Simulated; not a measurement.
**Convergence test for a (101) slab of WC (cut from a parent of space group no. 187; 8 atoms in the cell)**

```
CELL_PARAMETERS angstrom
      2.91659     0.00000     0.00000
     -1.45829     3.80030     0.00000
      0.00000     0.00000    15.97610
ATOMIC_POSITIONS crystal
  W  0.23143 0.12863 0.31334
  W  0.51389 0.69344 0.43098
  W  0.78897 0.24771 0.55094
  W  0.08484 0.79922 0.66705
  C  0.93704 0.55234 0.33397
  C  0.22307 0.11624 0.44978
  C  0.50588 0.67524 0.56612
  C  0.79661 0.23520 0.68782
```

Computed with PBE, harder PAW files (source: dft) (plane waves).

The starting cell comes from a database of computed structures (which also holds hypothetical and non-ambient phases and stackings), without a prior relaxation at this level. The slab is cut from that crystal, and its faces are unrelaxed. Its atoms were displaced at random. Spin polarisation is off. In the base run, forces exceed 1 eV/Å.

Held fixed: kpoints.mp_grid.grid = 10 7 1; hamiltonian.xc = pbe; hamiltonian.pseudopotentials = {kind: paw, source: dft}; scf.occupations.method = fermi_dirac; scf.occupations.width = 0.136 eV.

ΔF is the free energy per atom less that of the last row (1435 eV).

```tsv
basis.ecutwfc	ΔF (meV/atom)	largest force (eV/Å)	plane waves
330 eV	81165.0	10.633	2381
410 eV	9991.8	2.547	3365
490 eV	1272.2	1.586	4401
575 eV	112.5	1.585	5537
655 eV	6.7	1.588	6687
740 eV	0.94	1.588	8089
820 eV	0.67	1.588	9489
945 eV	0.44	1.588	11737
1065 eV	0.26	1.588	13983
1230 eV	0.13	1.588	17455
1435 eV	0.00	1.588	21813
```

Largest force within 0.01 eV/Å of the last row: from basis.ecutwfc = 490 eV on; the one before it is off by 0.96 eV/Å. The value it settles on is 1.588 eV/Å at this level of theory and with the other settings as held.

Energy within 2 meV/atom of the last row: from basis.ecutwfc = 740 eV on; the one before it is off by 6.7 meV/atom.

Keys are those of the program.
